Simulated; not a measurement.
**RuSi under a change: Si vacancy, symmetric start**

The parent structure is a 16-atom supercell of RuSi (space group P2_13, No. 198; a = 4.705 Å) at its relaxed geometry.

Modification: one Si atom is removed, atoms relaxed at fixed cell.

All numbers come from an electronic-structure code, r2SCAN, PAW, cutoff 500 eV, no spin-orbit coupling. k-mesh 7×7×7 (Γ-centred); smearing 0.01 eV (Fermi–Dirac).

The pressure goes from zero to -6.0 GPa and the energy gained by relaxation comes out as 0.42 eV. The largest displacement of a host atom from its site in the perfect cell is 0.13 Å: the single nearest Ru atom, 2.38 Å from the defect site before relaxation, moves away from the vacancy.

Final structure:

```
CELL_PARAMETERS angstrom
      4.70473    -4.70473     0.00000
      0.00000     4.70473    -4.70473
      0.00000     4.70473     4.70473
ATOMIC_POSITIONS crystal
  Ru 0.12715 0.06357 0.19072
  Ru 0.14589 0.57294 0.71883
  Ru 0.63912 0.08151 0.93593
  Ru 0.62862 0.56526 0.43865
  Ru 0.85442 0.55761 0.93593
  Ru 0.87339 0.06335 0.43865
  Ru 0.37832 0.29681 0.93593
  Ru 0.37530 0.81004 0.43865
  Si 0.84079 0.92039 0.76118
  Si 0.32147 0.42442 0.56864
  Si 0.34551 0.92116 0.08107
  Si 0.14422 0.89705 0.56864
  Si 0.15990 0.42435 0.08107
  Si 0.67159 0.24717 0.56864
  Si 0.65671 0.73555 0.08107
```

Other magnetic orders, which the real material may have, were not ruled out. The cell is small, so the values are those of an ordered compound at a high defect concentration; dilute-limit values will differ. The defect started on the symmetric site and kept its symmetry, so it may sit on a saddle. The defect cell is spin-polarised and ends with 1.2 μB, a fractional moment that hangs on the mesh and smearing.
